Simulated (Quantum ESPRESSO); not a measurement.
# Input and output of a self-consistent single point for NbAs (I4_1md, 4 atoms in the cell) (Quantum ESPRESSO)

Method: PBE, GBRV 1.5 ultrasoft (PBE) pseudopotentials (plane waves; Quantum ESPRESSO).

Input as run:

```fortran
&CONTROL
  calculation = 'scf'
  outdir = './work'
  pseudo_dir = './'
  tprnfor = .true.
  tstress = .true.
/
&SYSTEM
  ibrav = 0
  celldm(1) = 11.967329465
  nat = 4
  ntyp = 2
  ecutwfc = 40
  ecutrho = 320
  occupations = 'smearing'
  smearing = 'fd'
  degauss = 0.0099958
/
&ELECTRONS
  conv_thr = 1.0e-11
  mixing_beta = 0.7
/
ATOMIC_SPECIES
Nb    92.9064  nb_pbe_v1.uspp.F.UPF
As    74.9216  as_pbe_v1.uspp.F.UPF
ATOMIC_POSITIONS {crystal}
Nb    0.749720000    0.749720000    0.000000000
Nb    0.499720000    0.999720000    0.500000000
As    0.167280000    0.167280000    0.000000000
As    0.917280000    0.417280000    0.500000000
K_POINTS {automatic}
10 10 10  0 0 0
CELL_PARAMETERS {alat}
  -0.271095517     0.271095517     0.923587809
   0.271095517    -0.271095517     0.923587809
   0.271095517     0.271095517    -0.923587809
```

Output (repeated stretches shortened):

```
     Message from routine setup:
     using ibrav=0 with symmetry is DISCOURAGED, use correct ibrav instead
     G-vector sticks info
     --------------------
     sticks:   dense  smooth     PW     G-vecs:    dense   smooth      PW
     Sum        2585    1299    481                45007    15921    3635

     bravais-lattice index     =            0
     lattice parameter (alat)  =      11.9673  a.u.
     unit-cell volume          =     465.3445 (a.u.)^3
     number of atoms/cell      =            4
     number of atomic types    =            2
     number of electrons       =        36.00
     number of Kohn-Sham states=           22
     kinetic-energy cutoff     =      40.0000  Ry
     charge density cutoff     =     320.0000  Ry
     scf convergence threshold =      1.0E-11
     mixing beta               =       0.7000
     number of iterations used =            8  plain     mixing
     Exchange-correlation= SLA  PW   PBE  PBE
                           (   1   4   3   4   0   0   0)

     crystal axes: (cart. coord. in units of alat)
               a(1) = (  -0.271096   0.271096   0.923588 )
               a(2) = (   0.271096  -0.271096   0.923588 )
               a(3) = (   0.271096   0.271096  -0.923588 )

     reciprocal axes: (cart. coord. in units 2 pi/alat)
               b(1) = (  0.000000  1.844368  0.541367 )
               b(2) = (  1.844368  0.000000  0.541367 )
               b(3) = (  1.844368  1.844368  0.000000 )

     ./nb_pbe_v1.uspp.F.UPF
     Pseudo is Ultrasoft + core correction, Zval = 13.0
     Using radial grid of  887 points,  6 beta functions with:
     Q(r) pseudized with  6 coefficients,  rinner =    1.000   1.000   1.000
                                                       1.000   1.000

     ./as_pbe_v1.uspp.F.UPF
     Pseudo is Ultrasoft + core correction, Zval =  5.0
     Using radial grid of  875 points,  6 beta functions with:
     Q(r) pseudized with  8 coefficients,  rinner =    1.300   1.300   1.300
                                                       1.300   1.300

     atomic species   valence    mass     pseudopotential
     Nb               13.00    92.90640     Nb( 1.00)
     As                5.00    74.92160     As( 1.00)

      8 Sym. Ops. (no inversion) found ( 4 have fractional translation)

   Cartesian axes

     site n.     atom                  positions (alat units)
         1        Nb     tau(   1) = (   0.0000000   0.0000000   1.3848645  )
         2        Nb     tau(   2) = (   0.2710955   0.0000000   0.9230706  )
         3        As     tau(   3) = (   0.0000000   0.0000000   0.3089955  )
         4        As     tau(   4) = (   0.0000000   0.2710955   0.7707894  )

     number of k points=   102  Fermi-Dirac smearing, width (Ry)=  0.0100

     Number of k-points >= 100: set verbosity='high' to print them.

     Dense  grid:    45007 G-vectors     FFT dimensions: (  72,  72,  72)

     Smooth grid:    15921 G-vectors     FFT dimensions: (  60,  60,  50)

     Initial potential from superposition of free atoms

     starting charge      35.9940, renormalised to      36.0000

     Self-consistent Calculation

     iteration #  1     ecut=    40.00 Ry     beta= 0.70
     Davidson diagonalization with overlap
     ethr =  1.00E-02,  avg # of iterations =  2.0

     total energy              =    -316.40233352 Ry
     estimated scf accuracy    <       0.44162102 Ry

     iteration #  2     ecut=    40.00 Ry     beta= 0.70
     Davidson diagonalization with overlap
     ethr =  1.23E-03,  avg # of iterations =  4.6

     total energy              =    -316.47079916 Ry
     estimated scf accuracy    <       0.64145045 Ry

     iteration #  3     ecut=    40.00 Ry     beta= 0.70
     Davidson diagonalization with overlap
     ethr =  1.23E-03,  avg # of iterations =  3.4

     total energy              =    -316.60478191 Ry
     estimated scf accuracy    <       0.00154650 Ry

   [... 8 blocks of this kind left out ...]

     iteration # 12     ecut=    40.00 Ry     beta= 0.70
     Davidson diagonalization with overlap
     ethr =  5.33E-13,  avg # of iterations =  5.1

     total energy              =    -316.60818337 Ry
     estimated scf accuracy    <          7.9E-11 Ry

     iteration # 13     ecut=    40.00 Ry     beta= 0.70
     Davidson diagonalization with overlap
     ethr =  2.20E-13,  avg # of iterations =  2.3

     End of self-consistent calculation

     Number of k-points >= 100: set verbosity='high' to print the bands.

     the Fermi energy is    14.6088 ev

!    total energy              =    -316.60818337 Ry
     estimated scf accuracy    <          3.3E-12 Ry
     smearing contrib. (-TS)   =      -0.00493110 Ry
     internal energy E=F+TS    =    -316.60325228 Ry

     The total energy is F=E-TS. E is the sum of the following terms:
     one-electron contribution =     -47.37950042 Ry
     hartree contribution      =      41.65147133 Ry
     xc contribution           =    -100.36054720 Ry
     ewald contribution        =    -210.51467600 Ry

     convergence has been achieved in  13 iterations

     Forces acting on atoms (cartesian axes, Ry/au):

     atom    1 type  1   force =     0.00000000    0.00000000   -0.00171830
     atom    2 type  1   force =     0.00000000    0.00000000   -0.00171830
     atom    3 type  2   force =     0.00000000    0.00000000    0.00171830
     atom    4 type  2   force =     0.00000000    0.00000000    0.00171830

     Total force =     0.003437     Total SCF correction =     0.000000

          total   stress  (Ry/bohr**3)                   (kbar)     P=       55.50
   0.00041505   0.00000000   0.00000000           61.06        0.00        0.00
   0.00000000   0.00041505   0.00000000            0.00       61.06        0.00
   0.00000000   0.00000000   0.00030171            0.00        0.00       44.38

   JOB DONE.
```

The run converged in 13 iterations.

The starting cell comes from a database of computed structures (which also holds hypothetical and non-ambient phases and stackings), without a prior relaxation at this level. Its lattice was rescaled by a random factor within 2.5 % of one. Spin polarisation is off. With a pressure of about 6 GPa the cell is away from its equilibrium volume at this level.

Cost on one core of a shared machine: roughly 5 min.
